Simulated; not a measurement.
Consider a (0001) superlattice of 6 layers of GaP and 6 of GaAs (both in the wurtzite type), in-plane lattice that of GaAs strained by +2 %; the cell holds Ga12P6As6 (GaP and GaAs held in this type, which need not be the stable form).

All values below come from PBE (plane waves to 420 eV, PAW). No spin–orbit coupling; PBE gaps are too small against experiment. Its k-point mesh 9×9×1, Fermi–Dirac width 0.01 eV.

Q: Predict its period and gap.

A: The period comes out as 38.71 Å and the in-plane lattice vector is 4.131 Å. The strain of bulk GaP held on this lattice, in plane and along the normal is +6.41 %, then -1.85 % and the strain of bulk GaAs held on this lattice, in plane and along the normal is +2.00 %, then -0.59 %. The PBE gap of the superlattice over the mesh and listed points off it comes out as under 0.05 eV, the slope of the mean potential energy in GaP is -0.5 MV/cm × e and the slope of the mean potential energy in GaAs is +0.4 MV/cm × e.
